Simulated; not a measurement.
# Effect of H interstitial (started 1.58 Å from the nearest host atom) on W

The reference is an 8-atom supercell of W in the bcc (W type) structure (space group Im-3m, No. 229; a = 3.154 Å) at its relaxed geometry.

It is then changed as follows: a neutral H interstitial (started 1.58 Å from the nearest host atom), atoms relaxed at fixed cell, starting from a slightly rattled geometry.

All numbers come from PBEsol, scalar-relativistic without spin-orbit coupling. k-mesh 8×8×8 (Γ-centred); smearing 0.05 eV (Fermi–Dirac).

```json
[
 {"quantity": "pressure", "base": "-0.3 GPa", "changed": "6.9 GPa", "shift": "+7.27 GPa"},
 {"quantity": "largest displacement of a host atom from its site in the perfect cell", "base": "–", "changed": "0.05 Å", "shift": "–"},
 {"quantity": "final site of the added atom", "base": "–", "changed": "4 W at 1.81 Å", "shift": "–"}
]
```

Cost of the whole job for the changed cell (relaxation, final SCF and bands): roughly 21 core-minutes.

The cell is small, so the values are those of an ordered compound at a high defect concentration; dilute-limit values will differ. All final runs are without spin polarisation. The defect cell is not spin-polarised.
